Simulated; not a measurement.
rock salt GaN, (001) cell, strained to NbN (GaN held in this type, which need not be the stable form; held in plane at the lattice of NbN): strain +3.65 and +3.65 % in plane, -3.26 % along the normal after relaxing.

```yaml
crystal:
  lattice:
    - [3.12838, 0.00000, 0.00000]
    - [0.00000, 3.12838, 0.00000]
    - [0.00000, 0.00000, 4.12925]
  atoms:
    - { symbol: Ga, position: [0.00000, 0.00000, 0.00000] }
    - { symbol: N, position: [0.50000, 0.50000, 0.00000] }
    - { symbol: Ga, position: [0.50000, 0.50000, 0.50000] }
    - { symbol: N, position: [0.00000, 0.00000, 0.50000] }
```

Values marked by level come from PBE (plane waves to 420 eV, PAW); HSE06 (plane waves to 420 eV, PAW). Geometries and values that name no level are of the first. Scalar-relativistic, without spin–orbit coupling; PBE gaps are too small against experiment. Its k-point mesh 10×10×8, Fermi–Dirac width 0.01 eV. HSE06 ran on meshes of its own (6×6×5); its edges and gaps are taken over the mesh and over extra points off it, mostly where PBE has its edges.

All levels ran on one geometry.

```tsv
level	mesh	gap (eV)	valence edge over the mean potential (eV)	conduction edge (eV)
PBE	10×10×8	closed, bands overlapping by 0.1	–	–
HSE06	6×6×5	…	…	…
```

Task: Fill in the missing entries.

Result: 
- HSE06, gap (eV): 1.03
- HSE06, valence edge over the mean potential (eV): 5.31
- HSE06, conduction edge (eV): 6.34
